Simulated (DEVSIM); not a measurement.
**TiN/SiO2/p-GaSb capacitor**

System: TiN/SiO2/p-GaSb capacitor, at 300 K.

| layer (left to right) | material | thickness (nm) | Na (cm⁻³) |
|---|---|---|---|
| 1 | SiO2 | 1.40 | - |
| 2 | GaSb | 460 | 1.7e18 |

Metal gate on the left, work function 4.7 eV. Fixed charge at the semiconductor interface 0 cm⁻² (in units of +e); no interface traps.

The device is made up for the run: typed textbook-type constants, with dimensions and the other settings drawn at random. Values at 300 K.

```tsv
parameter	SiO2	GaSb
gap (eV)	9	0.726
affinity (eV)	0.9	4.06
permittivity	3.9	15.7
Nc (cm⁻³)	-	2.1e17
Nv (cm⁻³)	-	1.8e19
```

DEVSIM, 1D Poisson equation in equilibrium, Boltzmann statistics, complete ionisation; no quantum confinement or tunnelling. Metal contacts follow the ideal Schottky-Mott rule: no Fermi-level pinning, no interface dipoles.

The flat-band voltage is -0.02 V. The minimum of the low-frequency capacitance is 0.475 μF/cm² and the capacitance of the dielectric stack comes out as 2.47 μF/cm².
